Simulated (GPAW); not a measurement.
A working GPAW input for a (101) slab of Ca2Pb (cut from a parent of space group no. 225; 12 atoms in the cell) (DFT PBEsol, plane waves, GPAW PAW datasets PBEsol (made by gpaw-setup)):

```python
from ase import Atoms
from ase.units import GPa
from gpaw import GPAW, PW, FermiDirac

atoms = Atoms(['Ca', 'Ca', 'Ca', 'Ca', 'Ca', 'Ca', 'Ca', 'Ca', 'Pb', 'Pb', 'Pb', 'Pb'],
              cell=[[7.603150, 0.000000, 0.000000],
                    [0.000000, 10.752478, 0.000000],
                    [0.000000, 0.000000, 12.688100]],
              scaled_positions=[[0.250000, 0.375000, 0.605930],
                                [0.750000, 0.375000, 0.605930],
                                [0.750000, 0.125000, 0.394070],
                                [0.250000, 0.125000, 0.394070],
                                [0.250000, 0.875000, 0.605930],
                                [0.750000, 0.875000, 0.605930],
                                [0.750000, 0.625000, 0.394070],
                                [0.250000, 0.625000, 0.394070],
                                [0.000000, 0.625000, 0.605930],
                                [0.500000, 0.375000, 0.394070],
                                [0.000000, 0.125000, 0.605930],
                                [0.500000, 0.875000, 0.394070]],
              pbc=True)

calc = GPAW(mode=PW(600),
            xc='PBEsol',
            kpts={'size': (3, 2, 1), 'gamma': True},
            occupations=FermiDirac(0.05),
            nbands=-20,
            convergence={'density': 1e-05},
            symmetry={'symmorphic': False, 'tolerance': 0.0005},
            maxiter=150)

atoms.calc = calc

energy = atoms.get_potential_energy()
print('Energy (eV):', round(energy, 6))
forces = atoms.get_forces()
print('Forces (eV/Ang):')
print(forces.round(5))
stress = atoms.get_stress()
print('Stress (GPa, Voigt):', (stress / GPa).round(4))
```

The run converged in 41 iterations: free energy E − TS (from the program's reference atoms) -35.0538 eV; Fermi level (on the code's own zero) 0.04 eV; pressure averaged over the cell with its vacuum -0.88 GPa; largest force (vector length) 0.553 eV/Å. Each of these slips is then made, one at a time:

(1)
```diff
-              cell=[[7.603150, 0.000000, 0.000000],
-                    [0.000000, 10.752478, 0.000000],
-                    [0.000000, 0.000000, 12.688100]],
+              cell=[[4.023414, 0.000000, 0.000000],
+                    [0.000000, 5.689966, 0.000000],
+                    [0.000000, 0.000000, 6.714253]],
-            maxiter=150)
+            maxiter=60)
```

(2)
```diff
-            maxiter=150)
+            maxiter=3)
```

### Question
Predict the outcome of each change.

### Answer

(1) Cell lengths in the wrong unit (bohr against Å). The run converged in 37 iterations without an error; against the sound input the free energy goes up by 29.8 eV/atom and the largest force goes from 0.553 to 70.84 eV/Å.

(2) An iteration limit that is too low. The run ended unconverged after 3 iterations, with the message: gpaw.KohnShamConvergenceError: Did not converge! See text output for help..

The starting cell comes from a database of computed structures (which also holds hypothetical and non-ambient phases and stackings), without a prior relaxation at this level. The slab is cut from that crystal, and its faces are unrelaxed.

Left out of this page: 3 runs of the series outside the window shown, repeating another row's setting, or not comparable.
